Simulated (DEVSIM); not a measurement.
Device: Ni/ZrO2/n-Ge capacitor, at 300 K.

```tsv
layer (left to right)	material	thickness (nm)	Nd (cm⁻³)
1	ZrO2	3.70	-
2	Ge	850	4.9e17
```

Metal gate on the left, work function 5.1 eV. Fixed charge at the semiconductor interface -4.5e10 cm⁻² (in units of +e); no interface traps.

The device is made up for the run: typed textbook-type constants, with dimensions and the other settings drawn at random. Values at 300 K.

```csv
parameter,ZrO2,Ge
gap (eV),5.7,0.664
affinity (eV),2.6,4
permittivity,25,16
Nc (cm⁻³),-,1.04e19
Nv (cm⁻³),-,6e18
```

Simulated with DEVSIM: 1D Poisson equation in equilibrium, Boltzmann statistics, complete ionisation; no quantum confinement or tunnelling. Metal contacts follow the ideal Schottky-Mott rule: no Fermi-level pinning, no interface dipoles.

Base results: flat-band voltage (V) 1.02; threshold voltage (band bending 2φF) (V) 0.44; minimum of the low-frequency capacitance (μF/cm²) 0.360.

Q: What follows from this one change: interface trap density 0 → 2e+12 cm^-2 eV^-1?

A: flat-band voltage 1.02 → 1.04 V; threshold voltage (band bending 2φF) little changed (0.44 V); minimum of the low-frequency capacitance 0.360 → 0.629 μF/cm².

Q: What follows from this one change: gate work function 5.1 → 4.8 eV?

A: flat-band voltage 1.02 → 0.72 V; threshold voltage (band bending 2φF) 0.44 → 0.14 V; minimum of the low-frequency capacitance little changed (0.360 μF/cm²).
